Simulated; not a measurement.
Strongest site found for Li on several surfaces, against an atom of bcc Li.

Host crystals: beta Ga2O3, with a band gap; anatase TiO2, with a band gap; rutile TiO2, with a band gap (PBE, scalar-relativistic without spin-orbit coupling).

Computed with PBE (plane waves to 420 eV, PAW).

Counted are starts at which the adsorbate stayed whole and on top. Thin slabs; no dispersion, zero-point or thermal terms; negative values mean binding.

| surface, area an adsorbate | bonded to | E_ads (eV) | shortest bond to the host (Å) |
|---|---|---|---|
| bcc Mo (110), 28 Å² | 4 Mo | -0.63 | 2.81 |
| bcc W (110), 7 Å² | 4 W | -0.61 | 2.73 |
| anatase TiO2 (101) (O on top), 40 Å² | 3 O + 4 Ti | (withheld) | 1.88 |
| fcc Pd (111), 7 Å² | 3 Pd | (withheld) | 2.51 |
| hcp Ti (0001), 30 Å² | 3 Ti | -0.56 | 2.97 |
| beta Ga2O3 (100) (Ga + 2 O on top), 18 Å² | 3 Ga + 2 O | (withheld) | 1.92 |
| rutile TiO2 (110) (O on top), 19 Å² | 3 O + Ti | -0.70 | 1.93 |
| hcp Ru (0001), 26 Å² | 3 Ru | (withheld) | 2.68 |
| fcc Ag (111), 30 Å² | 3 Ag | -0.20 | 2.65 |

Q: Some entries are withheld; supply them.

A: 
- anatase TiO2 (101) (O on top), 40 Å², E_ads (eV): -1.58
- fcc Pd (111), 7 Å², E_ads (eV): -0.84
- beta Ga2O3 (100) (Ga + 2 O on top), 18 Å², E_ads (eV): -0.13
- hcp Ru (0001), 26 Å², E_ads (eV): -0.87
